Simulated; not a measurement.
Input and output of a self-consistent single point for Mn3Ge (P4mm, 4 atoms in the cell) (unnamed code).

Level of theory: LDA (PW92), default PAW files made with PBE (plane waves; the unnamed code).

The change in words: lattice scaled by 0.98; kpoints.mp_grid.grid: 7 7 7 → 6 6 6. Reference geometry:
```
Mn3Ge
1.0
    3.64055     0.00000     0.00000
    0.00000     3.64055     0.00000
    0.00000     0.00000     3.64055
Mn Ge
3 1
Direct
  0.01373   0.50000   0.50000
  0.50000   0.00000   0.50000
  0.50000   0.50000   0.00000
  0.00000   0.00000   0.00000
```
Moments meant for the start (each program seeds them in its own way; μB, in the order of the atoms Mn Mn Mn Ge): 4.0 4.0 4.0 0.0.

Reference input (self-consistent single point, DFT, LDA (PW92), plane waves, default PAW files made with PBE): basis.ecutwfc = 420 eV; kpoints.mp_grid.grid = 7 7 7; hamiltonian.xc = lda; hamiltonian.pseudopotentials = {kind: paw} (the program's default PAW files); magnetization.spin_polarized = true; scf.occupations.method = fermi_dirac; scf.occupations.width = 0.1 eV. This run's input differs from it in these lines:

Unnamed-code input:
```diff
@@ -3,5 +3,5 @@
   lattice:
-    - [3.64054600, 0.00000000, 0.00000000]
-    - [0.00000000, 3.64054600, 0.00000000]
-    - [0.00000000, 0.00000000, 3.64054600]
+    - [3.56773500, 0.00000000, 0.00000000]
+    - [0.00000000, 3.56773500, 0.00000000]
+    - [0.00000000, 0.00000000, 3.56773500]
   atoms:
@@ -15,3 +15,3 @@
   mp_grid:
-    grid: [7, 7, 7]
+    grid: [6, 6, 6]
 hamiltonian:
```

The program printed (abridged):

```
SCF iter   1: F=—  HF=-15742.749089 eV  |F-HF|=—  |Δ(HF+E_count)|=         —  Δρ=2.75e-1 (↑2.75e-1 ↓1.60e-1)  dr2=5.92e0  dr2_m=1.92e1  M=4.603 μB ∫|m|=4.715 μB  β_m=0.30  ethr=3.10e-3  ⟨swp⟩=6.0  Hψ=11579  notcnv=0  defer=22
Mixer restart at iter 1: flushing history
all-band conjugate gradients solve this SCF's bands
preconditioner: auto → Kerker (q_TF=auto, 2.850 Å⁻¹)
   [... lines left out ...]
SCF iter  12: F=—  HF=-15739.659039 eV  |F-HF|=—  |Δ(HF+E_count)|=   1.02e-7  Δρ=8.38e-6 (↑8.38e-6 ↓4.51e-6)  dr2=4.45e-8  dr2_m=4.84e-9  M=4.716 μB ∫|m|=4.866 μB  β_m=0.86  ethr=2.18e-9  ⟨swp⟩=2.0  Hψ=4830  notcnv=0  defer=193
SCF iter  13: F=-15739.659039 eV  HF=-15739.659039 eV  |F-HF|=5.75e-8  |Δ(HF+E_count)|=   1.80e-8  Δρ=5.75e-6 (↑5.75e-6 ↓5.39e-6)  dr2=6.48e-8  dr2_m=1.07e-10  M=4.716 μB ∫|m|=4.866 μB  ethr=7.54e-11  ⟨swp⟩=7.2  Hψ=12997  notcnv=0
SCF 1 converged in 13 iterations: F = -15739.659039 eV  dr2 = 6.48e-8
Magnetization: 4.7157 μB (31.8579 up, 27.1421 down)
Absolute magnetization: 4.8666 μB (∫|ρ↑−ρ↓|, with the PAW one-centre terms)
Spin contamination: 0.0401 ħ² per cell (⟨S²⟩ above its minimum at these occupations)
Per-site moments (μB) at R_I (Å): [(1.5152256968897364, 1.0264497876136705), (1.5348081803153761, 1.0264497876136705), (1.5348081803153766, 1.0264497876136705), (-0.055987188840315893, 1.040642464940342)]
Free energy (F): -15739.659039 eV
Internal energy: -15739.506639 eV  (E = F + TS)
E sigma→0 (E₀):  -15739.582839 eV
Entropy (-TS):   -0.152400 eV (-38.100 meV/atom)
Fermi energy:    19.057959 eV
--- Forces (eV/Å), atoms counted from 1 ---
  atom   1  Mn    -0.30454012     0.00000000     0.00000000
   [... lines left out ...]
  atom   4  Ge    -0.05088752     0.00000000     0.00000000
--- Stress (GPa, compression-positive) ---
       -2.991460      -0.000000       0.000000
       -0.000000      -2.907977       0.000000
        0.000000       0.000000      -2.907977
  P = ⅓ Tr σ = -2.9358 GPa (-29.358 kbar)
  The stress holds the Pulay correction. Without it, at fixed plane waves, as pw.x and ABINIT print it: P = -3.0079 GPa
```

The run converged in 13 iterations. Against the reference run the free energy falls by 41.3 meV/atom, the pressure goes from -14.46 to -2.94 GPa, the largest force goes from 0.259 to 0.305 eV/Å and the size of the net moment goes from 1.26 to 1.18 μB/atom.

The starting cell comes from a database of computed structures (which also holds hypothetical and non-ambient phases and stackings), without a prior relaxation at this level. Its lattice was rescaled by up to half a per cent. One atom was moved a little off its site on purpose. For this run, on top of that: lattice scaled by 0.98. The magnetic order is the one reached from the typed start; others were not searched systematically. The unnamed code's pressure includes its estimate of the finite-basis (Pulay) stress.
